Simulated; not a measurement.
Input:

```xyz
6
Lattice="4.8855 0.0000 0.0000 0.0000 4.8276 0.0000 0.0000 0.0000 3.2381" Properties=species:S:1:pos:R:3 pbc="T T T"
Sn     0.0000     0.0000     0.0000
Sn     2.4428     2.4138     1.6191
O      1.5055     1.4749     0.0000
O      3.9482     0.9388     1.6191
O      0.9373     3.8887     1.6191
O      3.3800     3.3526     0.0000
```

No spin polarisation.

All numbers come from PBE (PAW; 420 eV plane waves; scalar-relativistic without spin-orbit coupling). Γ-centred 7×7×10 mesh, Fermi–Dirac width 0.05 eV.

**Question.** What electron mass does the calculation give?

**Answer.** 0.15 mₑ along z, 0.16 mₑ across (at Γ).

**Question.** Estimate the gap character.

**Answer.** Direct at Γ.

The cells carry an imposed strain or load. Effective masses come from finite differences of ±0.01 Å⁻¹. Stability against distortions was not tested. The cell was made from SnO2 in the rutile structure (space group P4_2/mnm, No. 136) by this change: uniaxial strain ε_xx = +1.20 %.
